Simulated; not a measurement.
## AgRhO2: pressure series

Start from AgRhO2 (space group R-3m, No. 166; a model cell, its experimental status unchecked).

```yaml
crystal:
  lattice:
    - [1.55300, 0.89662, 6.28409]
    - [-1.55300, 0.89662, 6.28409]
    - [0.00000, -1.79325, 6.28409]
  atoms:
    - { symbol: Ag, position: [0.00000, 0.00000, 0.00000] }
    - { symbol: Rh, position: [0.50000, 0.50000, 0.50000] }
    - { symbol: O, position: [0.11327, 0.11327, 0.11327] }
    - { symbol: O, position: [0.88673, 0.88673, 0.88673] }
```

Cell and atoms are relaxed at each pressure.

Method: PBE (plane waves to 420 eV, PAW, without spin-orbit coupling).

Two rows of this table had their results exchanged by mistake.

| pressure | volume per atom (Å³) | shortest distance (Å) | band gap |
|---|---|---|---|
| pressure −2 GPa | 13.32 | 2.064 | 0.42 eV |
| pressure −1 GPa | 13.22 | 2.060 | 0.44 eV |
| pressure 3 GPa | 9.32 | 1.910 | 0.11 eV |
| pressure 7 GPa | 12.55 | 2.034 | 0.49 eV |
| pressure 15 GPa | 12.02 | 2.014 | 0.52 eV |
| pressure 30 GPa | 11.26 | 1.985 | 0.58 eV |
| pressure 50 GPa | 10.51 | 1.958 | 0.53 eV |
| pressure 75 GPa | 9.83 | 1.934 | 0.32 eV |
| pressure 100 GPa | 12.86 | 2.046 | 0.47 eV |

Question: Which two?

Answer: The rows for pressure 3 GPa and pressure 100 GPa: the volume has to fall steadily with pressure, so 12.86 Å³ belongs to pressure 3 GPa and 9.32 Å³ to pressure 100 GPa.

Load acts through the strain it causes; cell and atoms are relaxed under it. Whether these cells are dynamically stable was not tested. No other phases were tried under pressure. The zero or small gap of AgRhO2 under pressure 100 GPa can change with the level of theory.

The program is an electronic-structure code.
